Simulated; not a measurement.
A stack in vacuum: 2 layers of C3N, started at parallel, shifted by (1/3,2/3) (as in AB graphite: half the atoms lie atop like atoms, C on C and N on N, and half over ring centres; symmetry holds this registry, whether or not it is a minimum against sliding).

These are PBE+D3(BJ) (plane waves to 420 eV, PAW) values and carry that method's errors. Spin–orbit coupling is left out; PBE gaps are too small against experiment. Its k-point mesh 9×9×1, Fermi–Dirac width 0.01 eV. A dipole correction is on.

Predict its spacing, binding and gap.

The gap between facing atomic planes is 3.36 Å and the step of the vacuum level across the stack (top less bottom) is 0.00 eV. The interaction energy of the frozen layers is -18.7 meV/Å² and the interaction energy without the D3 term at this geometry is +3.4 meV/Å². The PBE gap over the mesh and listed points off it comes out as 0.15 eV, indirect (lowest direct gap 1.21 eV). The valence and conduction edges under the vacuum level of the lower face is 3.07 and 2.92 eV.
